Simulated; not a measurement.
Start from NiCl2 (space group R-3m, No. 166; a = 3.449 Å, c = 17.185 Å (hexagonal axes); ferromagnetic; layered, stacked along the Cartesian z axis).

Structures relaxed with r2SCAN+rVV10, no spin-orbit coupling.

Base:

Simulated powder pattern, Mo Kα, λ = 0.71073 Å (kinematic, ideal powder, no thermal factors, no anomalous dispersion; the 10 strongest lines at most, above 2 %, up to 2θ = 40°):

```csv
2θ (°),I/Imax (%),hkl
7.11,82,(003)
13.87,35,(101)
16.66,100,(104)
21.60,19,(107)
23.51,34,(018)
23.78,35,(110)
24.85,19,(113)
29.18,18,(024)
37.63,13,(1 1 12)
37.98,14,(214)
```

Modification: hydrostatic tension (pressure −1 GPa).

Q: Predict the new powder pattern.

A: 
Simulated powder pattern, Mo Kα, λ = 0.71073 Å (kinematic, ideal powder, no thermal factors, no anomalous dispersion; the 10 strongest lines at most, above 2 %, up to 2θ = 40°):

```json
[
 {"2θ (°)": "6.77", "I/Imax (%)": "100", "hkl": "(003)"},
 {"2θ (°)": "13.78", "I/Imax (%)": "32", "hkl": "(101)"},
 {"2θ (°)": "16.34", "I/Imax (%)": "98", "hkl": "(104)"},
 {"2θ (°)": "20.92", "I/Imax (%)": "25", "hkl": "(107)"},
 {"2θ (°)": "22.71", "I/Imax (%)": "33", "hkl": "(018)"},
 {"2θ (°)": "23.65", "I/Imax (%)": "33", "hkl": "(110)"},
 {"2θ (°)": "24.62", "I/Imax (%)": "21", "hkl": "(113)"},
 {"2θ (°)": "28.56", "I/Imax (%)": "12", "hkl": "(0 1 11)"},
 {"2θ (°)": "28.88", "I/Imax (%)": "17", "hkl": "(024)"},
 {"2θ (°)": "37.66", "I/Imax (%)": "14", "hkl": "(214)"}
]
```

The indices refer to the base's conventional cell; one index is shown for lines that coincide.

Load acts through the strain it causes; cell and atoms are relaxed under it. Whether these cells are dynamically stable was not tested. No Hubbard U is applied and the magnetic state is the run's own (NiCl2 ferromagnetic); other magnetic orders, which need larger cells, were not tried and can change the gap.
